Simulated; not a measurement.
**Ni, three planes-slab (1×1) on fcc Ir, six planes-slab (1×1), started at parallel, shifted by (2/3,1/3) (facing Ni atop Ir, held by symmetry; layers strained to one cell; started ferromagnetic); the local minimum reached from a spacing of 2.4 Å, and another start can end elsewhere**

Computed with PBE+D3(BJ) (plane waves to 420 eV, PAW). Spin–orbit coupling is left out; the geometry lies near a switch of the D3 term's coordination numbers. Its k-point mesh 18×18×1, Fermi–Dirac width 0.05 eV. A dipole correction is on.

The gap between facing atomic planes is 2.40 Å and the step of the vacuum level across the stack (top less bottom) is -0.71 eV. The in-plane strain of Ni, three planes-slab against the same thin slab relaxed alone is +11.0 % and the interaction energy of the frozen layers is -260.2 meV/Å². The interaction energy without the D3 term at this geometry is -176.1 meV/Å² and the work functions of the lower and upper faces is 5.50 and 4.78 eV.

```
CELL_PARAMETERS angstrom
      2.69386     0.00000     0.00000
     -1.34693     2.33295     0.00000
      0.00000     0.00000    35.48900
ATOMIC_POSITIONS crystal
  Ir 0.33333 0.66667 0.25526
  Ir 0.66667 0.33333 0.31712
  Ir 0.00000 0.00000 0.37960
  Ir 0.33333 0.66667 0.44245
  Ir 0.66667 0.33333 0.50550
  Ir 0.00000 0.00000 0.56728
  Ni 0.00000 0.00000 0.63477
  Ni 0.33333 0.66667 0.68794
  Ni 0.66667 0.33333 0.74055
```
Starting moments (μB, in the order of the record's atoms Ir Ir Ir Ir Ir Ir Ni Ni Ni): 0.0 0.0 0.0 0.0 0.0 0.0 0.7 0.7 0.7.
